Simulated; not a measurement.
Consider the following.

```xyz
4
Lattice="1.7091 -5.4066 0.0000 1.7091 5.4066 0.0000 0.0000 0.0000 4.1434" Properties=species:S:1:pos:R:3 pbc="T T T"
Sn     1.7091    -3.8524     1.0358
O      1.7091     2.9034     1.0358
O      1.7091    -2.9034     3.1075
Sn     1.7091     3.8524     3.1075
```

No spin polarisation.

Calculations: PBEsol-D3(BJ) (plane waves to 420 eV, PAW, spin-orbit coupling left out). Settings: 14×14×11 k-points, 0.05 eV Fermi–Dirac smearing.

Q: Predict the gap character and band gap.

A: 
* **Gap character (in this cell's own zone, which can be folded)**: indirect, Σ₀–Γ (46 % along) → S
* **Band gap**: 0.47 eV

No phonon test of stability was made. The cell was made from SnO in the litharge type structure (space group P4/nmm, No. 129; layered; in the cell above the layers stack along the Cartesian y axis) by this change: the layers are restacked (one layer a cell, next layer shifted by [1/2, 0], start Cmcm; a/√3 is a third of the long diagonal of a hexagonal layer's cell, and shifts in brackets are in units of the in-plane vectors) and relaxed.

The program is a quantum-chemistry and plane-wave code.
